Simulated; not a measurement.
## KNbO3, pressure series

Start from KNbO₃ (space group P4mm, No. 99).

```
CELL_PARAMETERS angstrom
      3.97498     0.00000     0.00000
      0.00000     3.97498     0.00000
      0.00000     0.00000     4.11021
ATOMIC_POSITIONS crystal
  Nb 0.50000 0.50000 0.45275
  K  0.00000 0.00000 0.93551
  O  0.50000 0.50000 0.90125
  O  0.50000 0.00000 0.40825
  O  0.00000 0.50000 0.40825
```

Cell and atoms are relaxed at each pressure.

Computed with Kohn–Sham DFT with the r2SCAN functional, run with PAW and 500 eV plane waves, no SOC, earlier PAW set.

```csv
case,smallest direct gap,volume per atom
base,2.91 eV,12.99 Å³
pressure −2 GPa,2.91 eV,13.25 Å³
pressure −1 GPa,2.91 eV,13.11 Å³
pressure 0.9 GPa,2.91 eV,12.89 Å³
pressure 2.1 GPa,2.91 eV,12.78 Å³
pressure 4.5 GPa,2.92 eV,12.59 Å³
pressure 9 GPa,2.92 eV,12.28 Å³
pressure 15 GPa,2.89 eV,11.96 Å³
pressure 22.5 GPa,2.87 eV,11.63 Å³
pressure 30 GPa,2.90 eV,11.34 Å³
```

Load acts through the strain it causes; cell and atoms are relaxed under it. No phonon test of stability was made. No other phases were tried under pressure. This is not the structure that KNbO3 has at room temperature and ambient pressure.
